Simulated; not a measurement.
# PbTe: x(S) = 0.25, 8 atoms, Pm-3m

Start from PbTe in the rock salt structure (space group Fm-3m, No. 225; a = 6.534 Å).

The other end (x = 1) is PbS in the rock salt structure (space group Fm-3m, No. 225): 26.66 Å³/atom, gap 0.69 eV.

It is then changed as follows: S replaces 25.0 % of the Te, ordered in a cell of 8 atoms (starting symmetry Pm-3m) and relaxed with this symmetry held. That fixes every atom's position, so only the cell length could change, and the S–Pb and Te–Pb distances are equal by symmetry. Letting the atoms move off these sites could lower the mixing energy and change the gap.

Computed with r2SCAN, PAW, 500 eV (no SOC). Settings: 5×5×5 k-points, 0.05 eV Fermi–Dirac smearing, for the changed cell.

```json
[
 {"quantity": "volume per atom", "base": "34.87 Å³", "changed": "33.09 Å³", "shift": "-1.78 Å³"},
 {"quantity": "density", "base": "7.97 g/cm³", "changed": "7.80 g/cm³", "shift": "-0.17 g/cm³"},
 {"quantity": "shortest interatomic distance", "base": "3.267 Å", "changed": "3.211 Å", "shift": "-0.0566 Å"},
 {"quantity": "band gap", "base": "1.09 eV", "changed": "0.30 eV", "shift": "-0.79 eV"},
 {"quantity": "gap character (in this cell's own zone, which can be folded)", "base": "–", "changed": "direct at R", "shift": "–"},
 {"quantity": "electron mass", "base": "0.34 mₑ along k, 0.12 mₑ across (at L)", "changed": "0.18 mₑ (at R)", "shift": "–"},
 {"quantity": "hole mass", "base": "0.57 mₑ along k, 0.088 mₑ across (at L)", "changed": "0.10 mₑ (at R)", "shift": "–"},
 {"quantity": "mixing energy", "base": "–", "changed": "+61 meV/atom", "shift": "–"},
 {"quantity": "deviation of the volume from the linear (Vegard-type) interpolation", "base": "–", "changed": "+0.8 %", "shift": "–"},
 {"quantity": "bowing parameter b of this ordering, from Eg = [1−x] Eg[0] + x Eg[1] − b x [1−x]", "base": "–", "changed": "3.7 eV", "shift": "–"},
 {"quantity": "mean first-shell distances", "base": "–", "changed": "Te–Pb 3.211 Å (end compound 3.267 Å), S–Pb 3.211 Å (end compound 2.987 Å)", "shift": "–"}
]
```

These are small ordered cells, not random alloys; other orderings at the same x differ. With Pb and Te present, spin-orbit coupling, left out here, matters for the band edges: it narrows the gap of PbTe strongly, and the small gap of the mixed cell may not survive it. Masses are band curvatures over ±0.01 Å⁻¹ around the edge. Along k means along the line from Γ to the band edge. Stability against distortions was not tested. k-point labels follow each cell's own Brillouin zone.
